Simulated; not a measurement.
Take SnTe in the rock salt structure (space group Fm-3m, No. 225; a = 6.4093 Å) as the base. Axes: x, y, z lie along the cube axes.

Method: plane-wave PAW DFT at the PBE level (unnamed code 420 eV), no spin-orbit coupling.

Before the change:

The valley order is L along ⟨111⟩ 0.05 eV; a point along ⟨110⟩, about 0.6 Å⁻¹ from Γ 0.58 eV; a point along ⟨100⟩, about 0.3 Å⁻¹ from Γ 1.02 eV and the volume per atom is 32.91 Å³.

Now apply this change: tensile biaxial strain of 0.42 % in the plane normal to [111], as in epitaxy on a mismatched substrate; the out-of-plane cell vector and the atoms relax.

Question: Predict the new valley order and volume per atom.

Answer: The valley order (the lowest conduction-band minima on the path, energy above the VBM, named in the base's zone) goes from L along ⟨111⟩ 0.05 eV; a point along ⟨110⟩, about 0.6 Å⁻¹ from Γ 0.58 eV; a point along ⟨100⟩, about 0.3 Å⁻¹ from Γ 1.02 eV to L along [111] 0.01 eV; L along [1-11] 0.06 eV; a point along [01-1], about 0.6 Å⁻¹ from Γ 0.59 eV; a point along [001], about 0.3 Å⁻¹ from Γ 0.93 eV; the volume per atom grows by 0.15 Å³, from 32.91 Å³ to 33.06 Å³.

Spin-orbit coupling, missing from the scalar runs, can matter with Te. The levels and masses belong to the bands next to the band gap. Stability against distortions was not tested. All final runs are without spin polarisation.
